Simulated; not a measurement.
Take ZnGeP2 in the chalcopyrite structure (space group I-42d, No. 122; a = 5.4999 Å, c = 10.8447 Å) as the base. Axes: x, y, z lie along a, b, c of the conventional cell.

Calculations: PBE/PAW, no spin-orbit coupling.

Before the change:

The pressure is 0.00 GPa.

Perturbation: a pure shear with ε_xz = ε_zx = 0.0120; the atoms relax in the strained cell.

What happens to the energy relative to the base, largest internal atomic displacement and pressure?

The energy increases by 2.3 meV/atom; the largest internal atomic displacement amounts to 0.012 Å; the pressure (mean of the normal stresses, compression positive) is nearly the same (0.00 GPa against 0.02 GPa).

Stability against distortions was not tested.
